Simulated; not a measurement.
By LDA and PBEsol, the system below comes out a metal.

```xyz
1
Lattice="2.4573 0.0000 0.0000 -1.2287 2.1281 0.0000 1.2287 0.7094 2.0064" Properties=species:S:1:pos:R:3 pbc="T T T"
Ni     0.0000     0.0000     0.0000
```

Space group of this cell: Fm-3m, fcc (Cu type). The cell is taken as given; by PBEsol its mean pressure is -2.3 GPa.

Signs of the converged moments (0: under 0.4 μB), in the order of the atoms: +.

The current runs along the normal of the first two printed vectors, the (111) plane. All runs by the program, plane waves and PAW, without spin-orbit coupling; the base is PBEsol.

```json
[
 {"run": "base", "mean pressure (GPa)": "-2.3", "G/A, both spins (10¹⁵ S/m²)": "1.80"},
 {"run": "all lengths scaled by 0.98", "mean pressure (GPa)": "13.1", "G/A, both spins (10¹⁵ S/m²)": "1.88"},
 {"run": "all lengths scaled by 1.02", "mean pressure (GPa)": "-13.6", "G/A, both spins (10¹⁵ S/m²)": "[?]"},
 {"run": "lda in place of pbesol", "mean pressure (GPa)": "-10.2", "G/A, both spins (10¹⁵ S/m²)": "1.83"},
 {"run": "lengths across the current scaled by 0.98, ions clamped", "mean pressure (GPa)": "7.6", "G/A, both spins (10¹⁵ S/m²)": "1.83"},
 {"run": "lengths across the current scaled by 1.02, ions clamped", "mean pressure (GPa)": "-10.1", "G/A, both spins (10¹⁵ S/m²)": "1.79"},
 {"run": "lengths along the current scaled by 0.97, ions clamped", "mean pressure (GPa)": "5.1", "G/A, both spins (10¹⁵ S/m²)": "1.86"},
 {"run": "lengths along the current scaled by 1.03, ions clamped", "mean pressure (GPa)": "-8.1", "G/A, both spins (10¹⁵ S/m²)": "[?]"}
]
```

Q: Complete the blanks.

A: 
- all lengths scaled by 1.02, G/A, both spins (10¹⁵ S/m²): 1.73
- lengths along the current scaled by 1.03, ions clamped, G/A, both spins (10¹⁵ S/m²): 1.74
